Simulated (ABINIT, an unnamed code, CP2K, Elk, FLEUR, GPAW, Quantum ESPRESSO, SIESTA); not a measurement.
**Code comparison for KTaO₃ (Pm-3m, 5 atoms in the cell)**

Self-consistent single point.

```
KTaO3
1.0
    3.99488     0.00000     0.00000
    0.00000     3.99488     0.00000
    0.00000     0.00000     3.99488
K Ta O
1 1 3
Direct
  0.50000   0.50000   0.50000
  0.00000   0.00000   0.00000
  0.00000   0.50000   0.00000
  0.50000   0.00000   0.00000
  0.00000   0.00000   0.50000
```

All programs got the same cell, k-point mesh and kind of occupations (some realise fixed ones as a very narrow smearing) (in the unnamed code's words: kpoints.mp_grid.grid = 6 6 6; scf.occupations.method = fixed); potentials, basis and cutoffs are each program's usual ones.

| code | model | pressure (GPa) | gap on the mesh (eV) | k-points | cutoff |
|---|---|---|---|---|---|
| Elk | PBEsol, all-electron FP-LAPW, Elk's shipped species files, default APW+lo basis | – | 2.098 | 20 | rgkmax 7 |
| unnamed code | PBEsol, PAW files made with PBE | -1.96 | 2.128 | 20 | 420 eV |
| Quantum ESPRESSO | PBEsol, PseudoDojo standard norm-conserving (PBESOL) pseudopotentials | -2.64 | 2.136 | 20 | 85 Ry |
| FLEUR | PBEsol, all-electron FLAPW (FLEUR), scalar-relativistic valence | – | 2.128 | 20 | Kmax 4.7 1/bohr |
| CP2K | PBEsol, GPW, DZVP-MOLOPT-SR-GTH basis, GTH-PBE potentials (GTH_POTENTIALS) | -3.48 | 2.030 | 112 | grid 500 Ry |
| SIESTA | GGA PBEsol, numerical atomic orbitals TZP, PseudoDojo PBEsol standard norm-conserving potentials (rewritten from UPF to PSML) | -1.28 | 1.903 | 132 | grid 300 Ry |
| ABINIT | PBEsol, PAW (JTH v2.0 PBE PAW, files made for PBE) | -1.17 | 2.076 | 20 | 24 Ha |
| GPAW | PBEsol, GPAW PAW datasets PBEsol (made by gpaw-setup) | – | 2.076 | 20 | 950 eV |

A dash marks a value that a program does not give, or that is left out as unsure.

Gaps are read on the mesh.

The spread over the programs that give each value: pressure within 2.31 GPa; gap on the mesh within 0.233 eV.

The starting cell comes from a database of computed structures (which also holds hypothetical and non-ambient phases and stackings), without a prior relaxation at this level. On the unnamed code's run: Spin-orbit coupling is off.

Q: Why do the programs differ, and what cannot be compared?

A: Differences of this kind can come from the potentials, where these differ, and from what each basis and cutoff leave unconverged. The valence holds different numbers of electrons (unnamed code 40, Quantum ESPRESSO 40, FLEUR 54, CP2K 40, SIESTA 40, ABINIT 40, GPAW 40). The zero of total energies and Fermi levels follows the potentials and each program's conventions, so they are not compared here. CP2K and SIESTA use small atom-centred bases, whose incompleteness enters pressures, forces and empty levels differently from a plane-wave cutoff. Elk and FLEUR treat all electrons, but the usual bases taken here (sphere radii, linearisation, local orbitals, empty states) were not tested for convergence, so the values are no reference for the others. The unnamed code's pressure is given at a fixed set of plane waves, as the other plane-wave codes print theirs; with its correction for the finite basis it is -1.61 GPa (the shift of 0.35 GPa shows how far the cutoff is from converged). The pressure of GPAW is left out: its cutoff lies under the one at which its stress was checked. The programs reduce the same mesh by symmetry to different extents, which changes the work and not the result. In the pressure, CP2K (by 1.53) lies more than 1 GPa from the median of the plane-wave programs. In the gap, SIESTA (by 0.199) lies more than 0.12 eV from the median of the plane-wave programs.

Keys are those of the unnamed code.
